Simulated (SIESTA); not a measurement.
Worked example: self-consistent single point of ZnGa2O4 (Fd-3m, 14 atoms in the cell) in SIESTA.

Level of theory: GGA PBE with spin-orbit coupling, numerical atomic orbitals TZP, PseudoDojo PBE fully relativistic norm-conserving potentials (rewritten from UPF to PSML) (SIESTA).

```xyz
14
Lattice="0.0000 4.2404 4.2404 4.2404 0.0000 4.2404 4.2404 4.2404 0.0000" Properties=species:S:1:pos:R:3 pbc="T T T"
Zn     0.0000     0.0000     0.0000
Zn     2.1202     2.1202     2.1202
Ga     3.1803     5.3005     3.1803
Ga     5.3005     3.1803     3.1803
Ga     3.1803     3.1803     5.3005
Ga     5.3005     5.3005     5.3005
O      5.1987     3.2821     5.1987
O      7.3189     5.4023     5.4023
O      5.1987     5.1987     3.2821
O      5.4023     7.3189     5.4023
O      3.2821     3.2821     3.2821
O      7.3189     7.3189     7.3189
O      3.2821     5.1987     5.1987
O      5.4023     5.4023     7.3189
```

Reference input (self-consistent single point, DFT, GGA PBE, numerical atomic orbitals TZP, PseudoDojo PBE standard norm-conserving potentials (rewritten from UPF to PSML)): XC.functional = GGA; XC.authors = PBE; potentials = PseudoDojo PBE standard; PAO.BasisSize = TZP; PAO.EnergyShift = 0.01 Ry; MeshCutoff = 400 Ry; kgrid.MonkhorstPack = 7 7 7; OccupationFunction = MP; OccupationMPOrder = 0; ElectronicTemperature = 50 meV; MaxSCFIterations = 150; SCF.Mixer.Method = Pulay. This run's input differs from it in these lines:

```diff
@@ -1,2 +1,2 @@
-# files in the folder: Zn.psml Ga.psml O.psml (PseudoDojo PBE standard)
+# files in the folder: Zn.psml Ga.psml O.psml (PseudoDojo PBE fully relativistic)
 SystemName  ZnGa2O4
@@ -48,2 +48,19 @@
 ElectronicTemperature        50.0 meV
+Spin                         spin-orbit
+%block DM.InitSpin
+  1 0.00 0.00 0.00
+  2 0.00 0.00 0.00
+  3 0.00 0.00 0.00
+  4 0.00 0.00 0.00
+  5 0.00 0.00 0.00
+  6 0.00 0.00 0.00
+  7 0.00 0.00 0.00
+  8 0.00 0.00 0.00
+  9 0.00 0.00 0.00
+  10 0.00 0.00 0.00
+  11 0.00 0.00 0.00
+  12 0.00 0.00 0.00
+  13 0.00 0.00 0.00
+  14 0.00 0.00 0.00
+%endblock DM.InitSpin
```

Output, abridged:

```
        iscf     Eharris(eV)        E_KS(eV)     FreeEng(eV)     dDmax    Ef(eV) dHmax(eV)
   scf:    1   -22869.762883   -23153.013084   -23153.036565  0.820735 -0.571070 60.889108
     spin moment: {S} , |S| = {    0.00000    0.00000   -0.00000 }     0.00000
   scf:    2   -23316.344594   -23294.447942   -23294.447942  0.450735 -4.978389  6.646802
     spin moment: {S} , |S| = {    0.00000    0.00000   -0.00000 }     0.00000
   scf:    3   -23297.706346   -23296.256050   -23296.256050  0.032383 -4.080468  3.123645
     spin moment: {S} , |S| = {   -0.00000   -0.00000    0.00000 }     0.00000
   [... lines left out ...]
     spin moment: {S} , |S| = {   -0.00000    0.00000    0.00000 }     0.00000
   scf:    8   -23296.860807   -23296.860795   -23296.860795  0.000594 -5.647606  0.004043
     spin moment: {S} , |S| = {    0.00000    0.00000   -0.00000 }     0.00000
   scf:    9   -23296.860794   -23296.860798   -23296.860798  0.000051 -5.646973  0.001510
     spin moment: {S} , |S| = {    0.00000    0.00000   -0.00000 }     0.00000
   scf:   10   -23296.860796   -23296.860798   -23296.860798  0.000024 -5.646578  0.000292
     spin moment: {S} , |S| = {   -0.00000    0.00000   -0.00000 }     0.00000
SCF Convergence by DM+H criterion
max |DM_out - DM_in|         :     0.0000241240
max |H_out - H_in|      (eV) :     0.0002923434
SCF cycle converged after 10 iterations

Using DM_out to compute the final energy and forces

siesta: E_KS(eV) =           -23296.8608

siesta: E_KS - E_eggbox =    -23296.8608

siesta: Atomic forces (eV/Ang):
     1   -0.000213   -0.000213   -0.000213
     2    0.000213    0.000213    0.000213
     3   -0.000000    0.000000    0.000000
     4    0.000000   -0.000000   -0.000000
     5    0.000000    0.000000    0.000000
     6   -0.000000    0.000000   -0.000000
     7    0.062993   -0.062747    0.062993
     8    0.062747   -0.062993   -0.062993
     9    0.062993    0.062993   -0.062747
    10   -0.062993    0.062747   -0.062993
    11   -0.063583   -0.063583   -0.063583
   [... lines left out ...]
siesta: FreeEng =    -23296.860798
siesta: Cell volume =        152.491688 Ang**3
siesta:         -17.73203415        -22.82549096  kBar
   [... lines left out ...]
    11    -0.430306    6.430306    0.000000   -0.000000   -0.000000   -0.000000  O
    12    -0.430306    6.430306    0.000000   -0.000000    0.000000    0.000000  O
    13    -0.430332    6.430332    0.000000    0.000000   -0.000000    0.000000  O
    14    -0.430332    6.430332    0.000000    0.000000    0.000000    0.000000  O
 Total     0.000000                0.000000   -0.000000    0.000000    0.000000
```

The run converged in 10 iterations. Against the reference run the pressure moves little (-1.82 to -1.77 GPa), the largest force hardly changes (0.111 to 0.110 eV/Å) and the gap on the mesh moves little (2.293 to 2.292 eV). The full log also holds: “initDM: WARNING: atom 1 has a closed-shell and cannot be polarized”. The full log also holds: “initDM: WARNING: atom 2 has a closed-shell and cannot be polarized”.

The starting cell has typed, rounded lattice constants, without a prior relaxation at this level. Its lattice was rescaled by a random factor within 2.5 % of one. Values carry the incompleteness of an atom-centred basis.

Cost on one core of a shared machine: roughly 20 min.
